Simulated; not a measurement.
The parent structure is BN in the zinc blende structure (space group F-43m, No. 216; a = 3.6247 Å). Axes: x, y, z lie along the cube axes.

Computed with PBE (PAW; 420 eV plane waves; spin-orbit coupling left out).

Base values:

| Quantity | Result |
|---|---|
| Valley order | X along ⟨100⟩ 4.46 eV |
| Shortest interatomic distance | 157.0 pm |

The change: the cell is stretched by 0.50 % along z with no lateral relaxation; the atoms relax in the strained cell.

**Question.** Predict the new valley order.

**Answer.** The valley order (the lowest conduction-band minima on the path, energy above the VBM, named in the base's zone) becomes X along [010] 4.41 eV; X along [001] 4.50 eV (base: X along ⟨100⟩ 4.46 eV).

**Question.** Predict the new energy relative to the base.

**Answer.** The energy rises by 0.4 meV/atom.

**Question.** Predict the new shortest interatomic distance.

**Answer.** The shortest interatomic distance increases by 0.26 pm, from 157.0 pm to 157.2 pm.

The levels and masses belong to the bands next to the band gap. No phonon test of stability was made.
